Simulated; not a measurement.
Worked sum: formation energy of V_Ir in Ir (fcc, Fm-3m)

Consider the formation energy of V_Ir in Ir (fcc, Fm-3m). Reaction: 31 Ir (fcc) → cell A.

A: a supercell of 32 sites of Ir (fcc, Fm-3m) with one empty Ir site amid 12 Ir; spin state with PBE: run without spin.

Method: PAW, neutral cells at 0 K with nuclei at rest, on structures from PBE. The program runs with its default PAW set. Larger cells are relaxed from a start prepared with the learned potential CHGNet, on a coarser mesh till forces fall under 0.03 eV/Å, which some starts already meet. A dispersion term (D3(BJ), or D4 for r2SCAN) was computed beside these levels and is taken off wherever the name lacks it. The runs are scalar-relativistic, without spin-orbit coupling. Mesh and cell size may move defect energies by 0.1 eV or more. Cell A has symmetry Pm-3m and got no random move, so less symmetric positions, which may lie lower, weren't tried.

Total energies of the cells in eV, at zero smearing width. They compare only within one column; the weights balance every element.

| cell | atoms | weight | PBE |
|---|---|---|---|
| A: Ir:V_Ir | 31 | +1 | -369992.87627 |
| Ir (fcc) | 32 | −31/32 | -381929.92336 |

PBE: (-369992.87627) − 31/32 × (-381929.92336) = 1.737 eV.

What follows from the PBE value: With the reservoirs of the reaction as written, and without entropy terms or charged states, the share of sites that hold the defect in equilibrium is exp(−1.74 eV/k_BT) = 1.7×10^-9 at 1000 K.
